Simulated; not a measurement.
**TaN: response to strain**

Take TaN in the rock salt structure (space group Fm-3m, No. 225) as the base.

```xyz
2
Lattice="0.0000 2.2085 2.2085 2.2085 0.0000 2.2085 2.2085 2.2085 0.0000" Properties=species:S:1:pos:R:3 pbc="T T T"
N      0.0000     0.0000     0.0000
Ta     2.2085     2.2085     2.2085
```

Cartesian axes are those of the cell as printed.

Strains are applied to the cell and any free atomic positions relax; under biaxial strain the out-of-plane vector relaxes too; under stress the whole cell relaxes.

Calculations: PBE, without spin-orbit coupling.

Notes on the quantities. energy relative to the base: free energy F.

| change | energy relative to the base | space group | shortest interatomic distance |
|---|---|---|---|
| base | 0 meV/atom | Fm-3m (No. 225) | 220.9 pm |
| biaxial strain −0.66 %, plane normal [001], relaxed out of plane | +2.4 meV/atom | I4/mmm (No. 139) | 219.4 pm |
| biaxial strain +1.20 %, plane normal [001], relaxed out of plane | +7.3 meV/atom | I4/mmm (No. 139) | ___ |
| biaxial strain +0.89 %, plane normal [110], relaxed out of plane | ___ | Immm (No. 71) | 220.8 pm |
| biaxial strain +1.21 %, plane normal [110], relaxed out of plane | +4.6 meV/atom | Immm (No. 71) | 220.8 pm |
| isotropic strain −1.62 % | ___ | Fm-3m (No. 225) | 217.3 pm |
| isotropic strain +3.78 % | ___ | Fm-3m (No. 225) | 229.2 pm |
| uniaxial strain ε_xx = −2.36 % | +15 meV/atom | I4/mmm (No. 139) | 215.6 pm |
| uniaxial stress, 8 GPa tension along x | +3.6 meV/atom | I4/mmm (No. 139) | 220.4 pm |
| uniaxial stress, 1 GPa tension along z | +0.1 meV/atom | I4/mmm (No. 139) | 220.8 pm |

Problem. What belongs in the blanks?

Solution. 
- biaxial strain +1.20 %, plane normal [001], relaxed out of plane, shortest interatomic distance: 219.8 pm
- biaxial strain +0.89 %, plane normal [110], relaxed out of plane, energy relative to the base: +2.5 meV/atom
- isotropic strain −1.62 %, energy relative to the base: +28 meV/atom
- isotropic strain +3.78 %, energy relative to the base: +125 meV/atom

The two biaxial cases with plane normal [110] were relaxed in a doubled cell and then solved in the primitive one. Without a gap, meshes like the base's 18×18×18 leave anisotropic stresses uncertain by several tenths of a GPa, and small strain energies with them. Beyond what the load breaks, stability against distortions was not tested. The final runs are not spin-polarised. This is not the structure that TaN has at room temperature and ambient pressure.
